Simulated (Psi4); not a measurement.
Psi4 1.11, unrestricted BP86/def2-tzvp: Al(Me)2(OH) triplet ([CH3][Al]([CH3])[OH]), charge 0, multiplicity 3, 11 atoms. The geometry is a generated start, not checked to be a minimum at this level.

| Property | Result |
|---|---|
| task | energy |
| method | bp86 |
| basis | def2-tzvp |
| memory | 3 GB |
| maxiter | 100 |
| keys of the molecule block | symmetry c1 |
| scf_type | df (default) |
| guess | auto, which took SAD (default) |
| scf_initial_accelerator | adiis (default) |
| e_convergence | 1e-06 (default) |
| d_convergence | 1e-06 (default) |
| dft_radial_points | 75 (default) |
| dft_spherical_points | 302 (default) |
| basis functions | 172 |
| grid points | 238216 |

```xyz
11

Al     0.3043    -0.0785     0.2201
C     -1.1915    -1.4052     0.1935
H     -0.8943    -2.3343    -0.2995
H     -2.0837    -1.0401    -0.3193
H     -1.4890    -1.6822     1.2092
C      0.3288     1.6323    -0.8130
H      1.1744     1.6652    -1.5046
H      0.4491     2.4895    -0.1454
H     -0.5752     1.8024    -1.3983
O      1.6150    -0.4137     1.1602
H      2.3621    -0.6355     1.6971
```

Charge 0 and multiplicity 3 are set for this test and not shown to be the ground state.

One run each on 2 threads. Values of diis_max_vecs tried: 3, 6, 10 (default), 20.

Problem. How does the count of SCF iterations change with diis_max_vecs, and where is it least?

Solution. Fewest SCF iterations, within one of each other: 10 (default) with 14, 20 with 14. The count rises to 69 at 3. All converge to one solution.

```tsv
diis_max_vecs	SCF iterations	end
3	69	same solution
6	17	same solution
10 (default)	14	same solution
20	14	same solution
```
